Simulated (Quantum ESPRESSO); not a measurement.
A self-consistent single point of PbI2 (P-3m1, 3 atoms in the cell) with Quantum ESPRESSO.

Method of the run: PBEsol, PseudoDojo standard norm-conserving (PBESOL) pseudopotentials (plane waves; Quantum ESPRESSO 7.5).

```yaml
crystal:
  lattice:
    - [4.72662, 0.00000, 0.00000]
    - [-2.36331, 4.09338, 0.00000]
    - [0.00000, 0.00000, 7.43628]
  atoms:
    - { symbol: Pb, position: [0.00000, 0.00000, 0.00000] }
    - { symbol: I, position: [0.66667, 0.33333, 0.74095] }
    - { symbol: I, position: [0.33333, 0.66667, 0.25905] }
```

Reference input (self-consistent single point, DFT, PBEsol, plane waves, PseudoDojo standard norm-conserving (PBESOL) pseudopotentials): ecutwfc = 70 Ry; occupations = smearing; smearing = fermi-dirac; degauss = 0.0036749 Ry; potentials = {Pb: Pb.upf, I: I.upf}; K_POINTS = automatic 8 8 5 0 0 0; conv_thr = 1e-10 Ry; mixing_beta = 0.5. This run's input differs from it in these lines:

```diff
@@ -14,3 +14,3 @@
    ntyp = 2
-   ecutwfc = 70
+   ecutwfc = 63
    occupations = 'smearing'
```

Output (repeated stretches shortened):

```
     Self-consistent Calculation

     iteration #  1     ecut=    63.00 Ry     beta= 0.50

     Threshold (ethr) on eigenvalues was too large:
     Diagonalizing with lowered threshold

     total energy              =    -191.46150904 Ry
     estimated scf accuracy    <       0.07456195 Ry

     iteration #  2     ecut=    63.00 Ry     beta= 0.50

     total energy              =    -191.47939690 Ry
     estimated scf accuracy    <       0.03379289 Ry

     iteration #  3     ecut=    63.00 Ry     beta= 0.50

     total energy              =    -191.48616624 Ry
     estimated scf accuracy    <       0.00139164 Ry

   [... 6 blocks of this kind left out ...]

     iteration # 10     ecut=    63.00 Ry     beta= 0.50

     total energy              =    -191.48632763 Ry
     estimated scf accuracy    <          3.2E-10 Ry

     iteration # 11     ecut=    63.00 Ry     beta= 0.50
     End of self-consistent calculation

     the Fermi energy is     3.5040 ev

!    total energy              =    -191.48632763 Ry
     estimated scf accuracy    <          2.1E-11 Ry
     smearing contrib. (-TS)   =      -0.00000000 Ry
     internal energy E=F+TS    =    -191.48632763 Ry

     convergence has been achieved in  11 iterations

     Forces acting on atoms (cartesian axes, Ry/au):

     atom    1 type  1   force =     0.00000000   -0.00000000    0.00000000
     atom    2 type  2   force =    -0.00000000   -0.00000000    0.01884743
     atom    3 type  2   force =    -0.00000000   -0.00000000   -0.01884743

     Total force =     0.026654     Total SCF correction =     0.000010

          total   stress  (Ry/bohr**3)                   (kbar)     P=      -24.35
  -0.00016646  -0.00000000   0.00000000          -24.49       -0.00        0.00
  -0.00000000  -0.00016646   0.00000000           -0.00      -24.49        0.00
   0.00000000   0.00000000  -0.00016359            0.00        0.00      -24.07

   JOB DONE.
```

The run converged in 11 iterations. Against the reference run the free energy goes up by 1.4 meV/atom, the pressure moves little (-2.38 to -2.43 GPa), the largest force stays at 0.485 eV/Å and the gap on the mesh stays at 2.316 eV.

The starting cell comes from a database of computed structures (which also holds hypothetical and non-ambient phases and stackings), without a prior relaxation at this level. Its lattice was rescaled by a random factor within 2.5 % of one. Spin-orbit coupling is off.

Cost on one core of a shared machine: roughly 3 min.
